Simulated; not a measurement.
A structure of cubic BaZrO3 (1 1 0) on germanium (1 1 0) (film strained to the substrate, started from cuts of the bulks and a machine-learned relaxation; slabs Ge16 and Ba3Zr3O11, which can lie off the formulas) off equilibrium:

```
CELL_PARAMETERS angstrom
      4.07294     0.00000    -0.04195
      4.07294     5.76000    -0.06710
     -2.99305    -2.51765    26.84345
ATOMIC_POSITIONS crystal
  Ge 0.25375 0.53441 0.10710
  Ge 0.50991 0.77614 0.11036
  Ge 0.20202 0.95259 0.02782
  Ge 0.46377 0.24129 0.03116
  Ge 0.30884 0.61354 0.26020
  Ge 0.55796 0.86358 0.25886
  Ge 0.28576 0.07955 0.18290
  Ge 0.53669 0.32892 0.18414
  Ge 0.35367 0.68017 0.41200
  Ge 0.60538 0.92793 0.41137
  Ge 0.33019 0.14461 0.33550
  Ge 0.58009 0.39538 0.33616
  Ge 0.53929 0.73408 0.56501
  Ge 0.69962 0.02425 0.56526
  Ge 0.37470 0.21813 0.48607
  Ge 0.64020 0.45844 0.48723
  Ba 0.67927 0.41446 0.67668
  Zr 0.68299 0.91621 0.68264
  O  0.85556 0.63794 0.62179
  O  0.44086 0.15329 0.62381
  O  0.17925 0.92149 0.68525
  Ba 0.22583 0.96814 0.79740
  Zr 0.22781 0.46669 0.79752
  O  0.45116 0.19152 0.73983
  O  0.96099 0.68802 0.73852
  O  0.71892 0.47593 0.79794
  Ba 0.77308 0.52296 0.91782
  Zr 0.77038 0.02040 0.91233
  O  0.00125 0.73873 0.85740
  O  0.50771 0.23960 0.85437
  O  0.26135 0.02854 0.90963
  O  0.48643 0.31467 0.97048
  O  0.10665 0.80259 0.97374
```

Method: PBE (plane waves to 420 eV, PAW). No spin–orbit coupling; the runs are not spin-polarised. Its k-point mesh 7×4×1, Fermi–Dirac width 0.05 eV.

**Question.** What forces act on the atoms (eV/Å, in the order given), and what is the pressure?

**Answer.** 
```
atom      Fx      Fy      Fz
----  ------  ------  ------
Ge1   -0.297  -0.090   0.129
Ge2    0.208   0.098  -0.524
Ge3    0.186   1.038   0.920
Ge4   -0.090  -0.950   0.068
Ge5   -0.019   0.035  -0.004
Ge6   -0.035  -0.106   0.014
Ge7   -0.110   0.036   0.108
Ge8   -0.052  -0.183  -0.149
Ge9    0.079   0.083   0.081
Ge10   0.057  -0.083   0.003
Ge11   0.036   0.090   0.019
Ge12   0.007  -0.052  -0.050
Ge13  -0.140   0.902  -0.549
Ge14   0.092  -1.075  -0.334
Ge15   0.329  -0.058   0.142
Ge16  -0.190   0.212   0.151
Ba17   0.062  -0.020   0.102
Zr18  -0.002   0.059   0.244
O19   -0.330   0.083   0.602
O20    0.141  -0.099   0.610
O21   -0.011  -0.013   0.089
Ba22   0.014  -0.009   0.020
Zr23   0.000   0.001   0.014
O24   -0.061  -0.043  -0.167
O25    0.046   0.063  -0.163
O26    0.007   0.003  -0.011
Ba27  -0.070  -0.063  -0.104
Zr28   0.008   0.115  -0.253
O29   -0.014   0.058   0.147
O30    0.054  -0.008   0.130
O31    0.016  -0.048  -0.088
O32   -0.169  -0.037  -0.614
O33    0.249   0.065  -0.583
```

Pressure: 2.00 GPa.
